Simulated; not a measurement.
Seebeck coefficient (μV/K, mean over directions) of n-type AlP (F-43m) against carrier density, r2SCAN with spin-orbit coupling, rigid bands. Computed gap 1.91 eV; densities at which minority carriers matter at this gap, or further valleys turn the trend, are left out. Conductivity mass 0.34 mₑ (harmonic mean over directions), N_c = 1.8e19 cm⁻³ at 300 K.

```tsv
electron density	300 K	500 K
1e16 cm⁻³	-854	-922
1e17 cm⁻³	-656	-724
1e18 cm⁻³	-458	-525
3e18 cm⁻³	-364	-431
1e19 cm⁻³	?	-329
3e19 cm⁻³	-178	?
1e20 cm⁻³	-100	-149
3e20 cm⁻³	-53	-86
1e21 cm⁻³	-28	-47
```

### Question
What belongs in the gaps?

### Answer

- 1e19 cm⁻³, 300 K: -264
- 3e19 cm⁻³, 500 K: -239

Rigid bands with a gap fixed in temperature, one relaxation time for all states, no polarons or phonon drag, and whether or not such doping can be reached.
